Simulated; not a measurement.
Start of a relaxation of W 3C with extrinsic stacking, 10 layers (in a parent form that need not be the stable one):

```xyz
10
Lattice="2.8551 0.0000 0.0000 -1.4275 2.4726 0.0000 0.0000 0.0000 23.3116" Properties=species:S:1:pos:R:3 pbc="T T T"
W      0.0000     0.0000     0.0000
W      0.0000     1.6484     2.3312
W      0.0000     3.2967     4.6623
W      0.0000     0.0000     6.9935
W      0.0000     1.6484     9.3246
W      0.0000     3.2967    11.6558
W      0.0000     0.0000    13.9869
W      0.0000     1.6484    16.3181
W      0.0000     3.2967    18.6492
W      0.0000     1.6484    20.9804
```

Method: PBE (plane waves to 420 eV, PAW). Spin–orbit coupling is left out. Its k-point mesh 27×27×5, Fermi–Dirac width 0.1 eV.

Held fixed: cell quantities a, b, gamma; free forces relaxed under 0.01 eV/Å.

**Question.** What does it relax into, and how much energy is released?

**Answer.** The energy falls by 0.031 eV, and the end has space group P-3m1, which the start had and the run cannot lower.

```xyz
10
Lattice="2.8551 0.0000 0.0000 -1.4275 2.4726 0.0000 0.0000 0.0000 23.5576" Properties=species:S:1:pos:R:3 pbc="T T T"
W      0.0000     0.0000     0.0357
W      0.0000     1.6484     2.4144
W      0.0000     3.2968     4.7621
W      0.0000     0.0000     7.0936
W      0.0000     1.6484     9.4230
W      0.0000     3.2968    11.7525
W      0.0000     0.0000    14.0840
W      0.0000     1.6484    16.4317
W      0.0000     3.2968    18.8104
W      0.0000     1.6484    21.2019
```
